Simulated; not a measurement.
The reference is ZnSe in the zinc blende structure (space group F-43m, No. 216; a = 5.633 Å). Axes: x, y, z lie along the cube axes.

All numbers come from plane-wave PAW DFT at the PBEsol level (unnamed code 420 eV), no SOC.

For the base:

- Valley order = Γ 1.24 eV; L along ⟨111⟩ 2.48 eV
- Valence-band top at Γ = 0.00, 0.00, 0.00 eV

Now apply this change: a pure shear with ε_xy = ε_yx = 0.0171; the atoms relax in the strained cell.

Task: How does this affect the stress, valley order, largest internal atomic displacement and valence-band top at Γ?

Result: The stress (xx, yy, zz, yz, xz, xy; compression positive) comes out as (0.02, 0.02, -0.01, 0.00, 0.00, -1.36) GPa; the valley order (the lowest conduction-band minima on the path, energy above the VBM, named in the base's zone) becomes Γ 1.12 eV; L along [1-1-1] 2.24 eV; L along [111] 2.50 eV; X along [001] 2.59 eV (base: Γ 1.24 eV; L along ⟨111⟩ 2.48 eV); the largest internal atomic displacement is 0.017 Å; the valence-band top at Γ (three highest levels, from the VBM) goes from 0.00, 0.00, 0.00 eV to 0.00, -0.12, -0.20 eV.

The levels and masses belong to the bands next to the band gap. No phonon test of stability was made.
